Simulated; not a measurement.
Given:

```
AlN
1.0
   -0.08585     2.19801     2.19801
    2.19801    -0.08585     2.19801
    2.19801     2.19801    -0.08585
Al N
1 1
Direct
  0.99759   0.99759   0.99759
  0.25241   0.25241   0.25241
```

The numbers are results of PBE with spin-orbit coupling, rigid bands (plane waves, PAW), not measurements. Condition of this run: biaxial stress in (111) of -18 GPa (compression positive) (the target of the relaxation). Cell: cell and atoms relaxed with PBEsol, then loaded as said. The phase is zinc blende, not the stable wurtzite.

Problem. What conductivity effective mass do dilute holes have at 300 K, taken from the conductivity averaged over directions?

Solution. 0.93 mₑ. This average hides a strong anisotropy: the holes are much lighter along [111] than in the (111) plane.

Problem. Predict the electron conductivity mass (n e² τ/σ) at 300 K, again from the conductivity averaged over directions.

Solution. 0.39 mₑ.

Problem. And the band gap?

Solution. 2.96 eV at this level; semilocal functionals usually fall short of the measured gap.

Rigid bands, one relaxation time for all states, no polarons. Geometry: cell and atoms relaxed with PBEsol.
